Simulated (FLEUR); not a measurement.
Worked example: self-consistent single point of HfC (Fm-3m, 2 atoms in the cell) in FLEUR.

Level of theory: PW91, all-electron FLAPW (FLEUR), scalar-relativistic valence run with FLEUR.

```yaml
crystal:
  lattice:
    - [0.00000, 2.36279, 2.36279]
    - [2.36279, 0.00000, 2.36279]
    - [2.36279, 2.36279, 0.00000]
  atoms:
    - { symbol: Hf, position: [0.00000, 0.00000, 0.00000] }
    - { symbol: C, position: [0.50000, 0.50000, 0.50000] }
```

Reference input (self-consistent single point, DFT, PBE, all-electron FLAPW (FLEUR), scalar-relativistic valence): Kmax = 4 1/bohr; GmaxXC = 16 1/bohr; xcFunctional = pbe; jspins = 1; l_soc = F; mode = hist; fermiSmearingEnergy = 0.00367493 Htr; mesh (inpgen div1-3) = 12 12 12; inpgen gamma flag = true; Gmax = 16 1/bohr; numbands = 0; maxIterBroyd = 15. This run's input differs from it in these lines:

```diff
@@ -14,2 +14,3 @@
 &comp jspins=1 /
+&exco xctyp='pw91' /
 &kpt div1=12 div2=12 div3=12 gamma=t /
@@ -26,3 +27,3 @@
       <coreElectrons ctail="T" frcor="F" kcrel="0" coretail_lmax="0"/>
-      <xcFunctional name="pbe" relativisticCorrections="F"/>
+      <xcFunctional name="pw91" relativisticCorrections="F"/>
       <magnetism jspins="1"/>
```

Log, with long lists cut:

```
 Iteration:     1   Distance:      23.68889747 me/bohr^3
 Iteration:     2   Distance:      19.85056072 me/bohr^3
 Iteration:     3   Distance:       7.77194280 me/bohr^3
 Iteration:     4   Distance:       5.54536935 me/bohr^3
 Iteration:     5   Distance:       3.66663735 me/bohr^3
   [... 8 lines left out ...]
 Iteration:    14   Distance:       0.00008225 me/bohr^3
 Iteration:    15   Distance:       0.00005216 me/bohr^3
 Iteration:    16   Distance:       0.00004356 me/bohr^3
 Iteration:    17   Distance:       0.00000813 me/bohr^3
 Run finished successfully
 Stop message:
   Structural relaxation: Done

[file out, last iteration]
             iter=     18
[...]
          total density-effective poten   -2.6173308232E+04
          total charge density-energy d   -3.1695676241E+02
 Updated energy parameters for spin:           1
[...]
 fermi energy and band-weighting factors:

[...]
FERMIE:
          first approx. to ef    (T=0)  :   0.432029 htr   (energy of the highest occ. eigenvalue)
          number of occ. states  (T=0)  :       1078
          first approx. to seigv (T=0)  :  -5.361815 htr
          sum of weights of occ. states :  15.008102
          sum of semicore charge        :   0.000000 e
FERHIS:  Fermi-Energy by histogram:
          bandgap                     :   0.000119 htr
   [... lines left out ...]
          charge neutrality (T=0)     :   0.016204    (zero if the highest occ. eigenvalue is "entirely" occupied)
     EF_NEWTON:  Adjust Fermi-Energy by Newton-Method.
 Direct bandgap for spin            1 :    1.1447622927218015E-002  Htr
 ---->    free energy=                    -15137.6087656510 htr
   [... lines left out ...]
      extrapolation for T->0
 ---->    total electron energy=          -15137.6085953467 htr
 ***** TOTAL FORCES ON ATOMS *****
 TOTAL FORCE FOR ATOM TYPE=  1  X=  0.000   Y=  0.000   Z=  0.000
                       FX_TOT= 0.000000 FY_TOT= 0.000000 FZ_TOT= 0.000000
 TOTAL FORCE FOR ATOM TYPE=  2  X=  4.465   Y=  4.465   Z=  4.465
                       FX_TOT= 0.000000 FY_TOT= 0.000000 FZ_TOT= 0.000000
 Structural relaxation: Done
```

The run converged in 17 iterations. FLEUR gives forces in its relaxation mode, with a further iteration, so its stop message speaks of a relaxation. 

The starting cell comes from a database of computed structures (which also holds hypothetical and non-ambient phases and stackings), without a prior relaxation at this level. Its lattice was rescaled by a random factor within 2.5 % of one. Spin-orbit coupling is off. Values depend on the basis (sphere radii, cutoffs, local orbitals), which need not be converged. The log's line on a gap gives a spacing of levels on this mesh, which the program prints for metals too.

Cost on one core of a shared machine: roughly 70 s.
